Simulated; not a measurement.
Start of a relaxation of zinc blende InSb, (111) cell, strained to GaSb (held in plane at the lattice of GaSb):

```
CELL_PARAMETERS angstrom
      4.39486     0.00000     0.00000
     -2.19743     3.80606     0.00000
      0.00000     0.00000    11.96616
ATOMIC_POSITIONS crystal
  In 0.00000 0.00000 0.00000
  Sb 0.00000 0.00000 0.25000
  In 0.33333 0.66667 0.33333
  Sb 0.33333 0.66667 0.58333
  In 0.66667 0.33333 0.66667
  Sb 0.66667 0.33333 0.91667
```

The numbers are results of PBE (plane waves to 420 eV, PAW), not measurements. No spin–orbit coupling. Its k-point mesh 9×9×3, Fermi–Dirac width 0.01 eV.

Held fixed: cell quantities a, b, angles; free forces relaxed under 0.01 eV/Å.

### Question
What does it relax into, and how much energy is released?

### Answer
The energy falls by 0.188 eV, and the end has space group R3m, which the start had and the run cannot lower.

```
CELL_PARAMETERS angstrom
      4.39486     0.00000     0.00000
     -2.19743     3.80606     0.00000
      0.00000     0.00000    11.94652
ATOMIC_POSITIONS crystal
  In 0.00000 0.00000 0.00587
  Sb 0.00000 0.00000 0.24413
  In 0.33333 0.66667 0.33921
  Sb 0.33333 0.66667 0.57746
  In 0.66667 0.33333 0.67254
  Sb 0.66667 0.33333 0.91079
```
